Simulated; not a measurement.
Results of BLYP (plane waves, PAW) for Hg (R-3m, No. 166, 1 atom in the cell), in a hypothetical cell stretched far beyond that of solid mercury and held at fixed volume. The atoms are nearly isolated, so the results aren't those of the metal.

Input:

Input:
```yaml
crystal:
  lattice:
    - [5.4876621384, -3.5044349137, 0.2477180773]
    - [5.4876621384, 3.5044349137, 0.2477180773]
    - [2.9997949072, 0.0, 5.7842972408]
  atoms:
    - { symbol: Hg, position: [0.0, 0.0, 0.0] }
basis:
  ecutwfc: 520
  ecutrho_ratio: 4
  xc_grid: 2
kpoints:
  mp_grid: { grid: [20, 20, 20] }
hamiltonian:
  xc: blyp
  dispersion: none
  pseudopotentials: { kind: paw }
scf:
  occupations: { method: fermi_dirac, width: 0.05 }
output:
  forces: false
  stress: true
  eigenvalues: true
relax:
  f_tol: 0.004
  escape_saddle: false
  max_steps: 80
  cell: { stress_tol: 0.02, fix: [volume] }
```

Output (set-up and result lines):

```
Relaxation: its limit of steps is 80 (relax.max_steps)
Crystal: 1 atoms, lattice volume = 217.269 Å³
Basis set: ecut = 520 eV, 5815 PW (Γ), exchange–correlation on 100×100×100 points (8 copies of the dense FFT grid, shifted against one another)
Bands: 14, of which v1, the nominal top of the filled ones, is band 10 counted from 1 (9 counted from 0)
Symmetry: 12 space group operations
Space group: R-3m (ITA 166), of the structure as read, at distance tolerance 6.0e-5 Å
k-points: 781 of 8000
Functional: x = b88, c = lyp
SCF iter   1: F=—  HF=-13841.189469 eV  |F-HF|=—  |Δ(HF+E_count)|=         —  Δρ=1.89e-3  dr2=1.12e-2
SCF iter   2: F=—  HF=-13841.185737 eV  |F-HF|=—  |Δ(HF+E_count)|=   3.73e-3  Δρ=4.11e-4  dr2=2.40e-4
  ...
SCF 1 converged in 6 iterations: F = -13841.185623 eV  dr2 = 1.14e-10
Crystal: 1 atoms, lattice volume = 217.269 Å³
Initial density: handed on by an earlier stage of this run
SCF iter   3: F=—  HF=-13841.185623 eV  |F-HF|=—  |Δ(HF+E_count)|=  5.82e-11  Δρ=4.35e-8  dr2=4.77e-12
SCF iter   4: F=-13841.185623 eV  HF=-13841.185623 eV  |F-HF|=7.28e-12  |Δ(HF+E_count)|=  3.64e-12  Δρ=7.88e-9  dr2=9.21e-14
SCF 2 converged in 4 iterations: F = -13841.185623 eV  dr2 = 9.21e-14
SCF converged after 4 iterations
Free energy (F): -13841.185623 eV
Internal energy: -13841.185623 eV  (E = F + TS)
E sigma→0 (E₀):  -13841.185623 eV
Fermi energy:    -2.063174 eV
--- Forces (eV/Å), atoms counted from 1 ---
  atom   1  Hg     0.00000000     0.00000000     0.00000000
--- Stress (GPa, compression-positive) ---
        0.017082      -0.000000       0.001340
       -0.000000       0.014100      -0.000000
        0.001340      -0.000000       0.014702
  P = ⅓ Tr σ = 0.0153 GPa (0.153 kbar)
```

The PAW data were made under PBE.

Note: the relaxation could not lower the start's symmetry, so the cell can be a saddle point above a distorted one.

The result took about 2.2 core-minutes (a rough figure).
